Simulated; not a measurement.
For β-phase InSe (model structure), PBE-D4 (plane waves, PAW) gives:

```
Property               Result
-------------------  --------
lattice parameter a   4.028 Å
lattice parameter c  16.731 Å
```

Problem. What does PBE0-D4 (plane waves, PAW) give for the same quantities?

Solution. 
- lattice constant a: 3.991 Å (decreases by 0.9 %)
- lattice parameter c: 16.652 Å (decreases by 0.5 %)

Changes are worked out from the printed values.

Unless a cell is named, each level is at its own relaxed cell (PBE-D4 29.39, PBE0-D4 28.71 Å³/atom).

The program's density-functional and Hartree–Fock values are scalar-relativistic unless marked +SOC, with PAW data made under PBE.

A model structure was made by putting elements into a prototype or built by hand; it is no filed structure, need not be a known phase, and can be a saddle point held by its symmetry.
